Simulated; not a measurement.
Worked example: self-consistent single point of the (110) slab of W (cut from a parent of space group no. 229; 5 atoms in the cell) in the unnamed code.

Method of the run: PBE, PAW files (plane waves; the unnamed code).

```
CELL_PARAMETERS angstrom
      2.72296     0.00000     0.00000
     -3.63061     2.56723     0.00000
      0.00000     0.00000    22.89318
ATOMIC_POSITIONS crystal
  W  0.00000 0.00000 0.30577
  W  0.00000 0.50000 0.40288
  W  0.00000 0.00000 0.50000
  W  0.00000 0.50000 0.59712
  W  0.00000 0.00000 0.69423
```

Reference input (self-consistent single point, DFT, PBE, plane waves, PAW files): basis.ecutwfc = 420 eV; kpoints.mp_grid.grid = 10 10 1; hamiltonian.xc = pbe; hamiltonian.pseudopotentials = {kind: paw} (the program's default PAW files); scf.occupations.method = fermi_dirac; scf.occupations.width = 0.1 eV. This run's input differs from it in these lines:

Unnamed-code input:
```diff
@@ -12,3 +12,3 @@
 basis:
-  ecutwfc: 420.0
+  ecutwfc: 250.0
 kpoints:
```

Log, with long lists cut:

```
SCF iter   1: F=—  HF=-51927.329985 eV  |F-HF|=—  |Δ(HF+E_count)|=         —  Δρ=4.84e-2  dr2=1.75e1  ethr=3.10e-3  ⟨swp⟩=8.0  Hψ=13345  notcnv=0  defer=18
all-band conjugate gradients solve this SCF's bands
automatic band count: the SCF goes on with 49 bands, as 42 were too few: the levels above may hold too much charge
preconditioner: auto → LDOS
SCF iter   2: F=—  HF=-51925.786578 eV  |F-HF|=—  |Δ(HF+E_count)|=    1.54e0  Δρ=2.57e-2  dr2=2.38e0  ethr=3.10e-3  ⟨swp⟩=3.2  Hψ=3726  notcnv=0  defer=51
   [... lines left out ...]
SCF iter   6: F=—  HF=-51925.315935 eV  |F-HF|=—  |Δ(HF+E_count)|=   1.09e-4  Δρ=1.56e-4  dr2=2.79e-4  ethr=3.34e-6  ⟨swp⟩=2.0  Hψ=1922  notcnv=0  defer=51
SCF iter   7: F=—  HF=-51925.315937 eV  |F-HF|=—  |Δ(HF+E_count)|=   2.14e-6  Δρ=7.63e-5  dr2=2.16e-5  ethr=3.99e-7  ⟨swp⟩=2.1  Hψ=1867  notcnv=0  defer=51
SCF iter   8: F=—  HF=-51925.316016 eV  |F-HF|=—  |Δ(HF+E_count)|=   7.88e-5  Δρ=1.86e-5  dr2=1.56e-6  ethr=3.08e-8  ⟨swp⟩=2.5  Hψ=2134  notcnv=0  defer=51
SCF iter   9: F=-51925.316015 eV  HF=-51925.316015 eV  |F-HF|=8.59e-8  |Δ(HF+E_count)|=   4.44e-7  Δρ=6.08e-6  dr2=8.17e-8  ethr=1.43e-10  ⟨swp⟩=11.5  Hψ=8325  notcnv=0
SCF 1 converged in 9 iterations: F = -51925.316015 eV  dr2 = 8.17e-8
Free energy (F): -51925.316015 eV
Internal energy: -51925.178885 eV  (E = F + TS)
E sigma→0 (E₀):  -51925.247450 eV
Entropy (-TS):   -0.137130 eV (-27.426 meV/atom)
Fermi energy:    8.734327 eV
--- Forces (eV/Å), atoms counted from 1 ---
  atom   1  W      0.00000000    -0.00000000     0.09112116
  atom   2  W     -0.00000000     0.00000000    -0.69502555
  atom   3  W      0.00000000     0.00000000     0.00000000
  atom   4  W      0.00000000     0.00000000     0.69502555
  atom   5  W     -0.00000000     0.00000000    -0.09112116
--- Stress (GPa, compression-positive) ---
        0.893641      -0.755126       0.000000
       -0.755126       0.359687       0.000000
        0.000000       0.000000       2.190235
  P = ⅓ Tr σ = 1.1479 GPa (11.479 kbar)
  The stress holds the Pulay correction. Without it, at fixed plane waves, as pw.x and ABINIT print it: P = -10.0638 GPa
```

The run converged in 9 iterations. Against the reference run the free energy goes up by 281 meV/atom and the largest force stays at 0.695 eV/Å.

The starting cell has typed, rounded lattice constants, without a prior relaxation at this level. The slab is cut from that crystal, and its faces are unrelaxed. Its lattice was rescaled by up to half a per cent. Spin-orbit coupling is off. Spin polarisation is off. The cutoff lies below the one recommended for these files.
